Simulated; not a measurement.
**Worked sum: formation energy of In2Se3 (P3m1) from the elements**

Consider the formation energy of In2Se3 (P3m1) from the elements. Reaction: 3 Se (P3₁21) + 2 In (I4/mmm) → In2Se3 (P3m1). A negative value means that the right-hand side lies lower. The value is per atom of the solid.

In2Se3 (P3m1), 10 atoms in the cell; this is a structure built by hand that this text hasn't matched to a measured one. Conventional cell: a = 4.0539 Å, b = 4.0539 Å, c = 19.1748 Å, α = 90.00°, β = 90.00°, γ = 120.00°.

Method: PAW, neutral cells at 0 K with nuclei at rest, on structures from PBE+D3(BJ). The program runs with its default PAW set. Spin-orbit coupling is left out.

Total energies of the cells in eV, at zero smearing width. They compare only within one column; the weights balance every element.

```
cell           atoms  weight    PBE+D3(BJ)
-------------  -----  ------  ------------
In2Se3 (P3m1)     10      +1  -55214.11881
Se (P3₁21)         3      −2  -16408.21898
In (I4/mmm)        1      −4   -5598.17602
```

PBE+D3(BJ): (-55214.11881) − 2 × (-16408.21898) − 4 × (-5598.17602) = -4.977 eV; dividing by 10 atoms gives -0.50 eV/atom.

What follows from the PBE+D3(BJ) value: A formula unit of In2Se3 has 5 atoms, so it forms with -0.4977 × 5 = -2.488 eV, or -240.1 kJ/mol at 96.485 kJ/mol per eV.
